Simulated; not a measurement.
ZnCu: response to strain

Base system: ZnCu in the CsCl type structure (space group Pm-3m, No. 221; a = 2.964 Å; relaxed with 0.1 eV smearing). Axes: x, y, z lie along the cube axes.

Strains are applied to the cell and any free atomic positions relax; under biaxial strain the out-of-plane vector relaxes too.

Method: PBE (PAW; 420 eV plane waves; no spin-orbit coupling).

```csv
"biaxial strain, plane normal [111], relaxed out of plane (%)",out-of-plane strain (%)
-2.5,1.53
-2.08,1.22
-1.67,0.93
-1.25,0.67
-0.83,0.43
-0.42,?
0,0.00
```

### Question
Fit ε⊥ = −νε + γε² (strains in %) to the rows shown and predict the withheld row.

### Answer
Least squares on the printed values gives ν = 0.46 (the biaxial Poisson response) and γ = 0.060 (largest residual 0.01 %); this predicts 0.20 %, and the run gives 0.21 %, in agreement.

Whether these cells are dynamically stable was not tested. The final runs are not spin-polarised.
